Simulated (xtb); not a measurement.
xtb 6.7.1, GFN1-xTB: Ta(S)(F)2(OiPr) (CC(C)[O][Ta]([F])([F])=[S]), 15 atoms. The geometry is a generated start, not checked to be a minimum at this level.

- method = GFN1-xTB
- --acc = 1 (default)
- --etemp (K) = 300 (default)
- detailed input (--input) = none: ANC optimiser, Lindh (1995) Hessian, microcycle=20, maxdispl=1.0, hlow=0.01 (default)
- basis functions = 58
- valence electrons = 50

```xyz
15

Ta     0.4431     0.8943     2.1308
S      2.5655     0.3638     1.6075
F      0.2416    -0.0928     3.7200
F      0.6602     2.7170     2.6352
O     -0.4550     0.5377     0.6386
C     -0.7225     0.0453    -0.6438
C     -0.8901    -1.4734    -0.5633
C      0.4366     0.4334    -1.5643
H     -1.6573     0.5059    -1.0020
H      0.0220    -1.9094    -0.1582
H     -1.0795    -1.8831    -1.5504
H     -1.7221    -1.7253     0.0904
H      0.5431     1.5158    -1.5889
H      1.3598     0.0018    -1.1804
H      0.2547     0.0688    -2.5711
```

Charge 0 and multiplicity 1 are set for this test and not shown to be the ground state.

The structure is relaxed from this start with --opt LEVEL for the levels crude, sloppy, loose, lax, normal, tight, vtight, extreme, once each. Up to the end of the extreme run atoms move by at most 0.68 Å along an axis.

Question: Which level is enough to come within 5 meV of the tightest end point?

Answer: loose: 18 cycles against 48, ending 3.2 meV above.

```tsv
level	cycles	energy above the extreme run (meV)	gradient norm (eV/Å)
crude	5	36	0.41
sloppy	9	24	0.19
loose	18	3.2	0.100
lax	19	2.9	0.072
normal	29	0.55	0.035
tight	36	0.079	0.0058
vtight	44	under 0.01	0.0022
extreme	48	—	0.0018
```
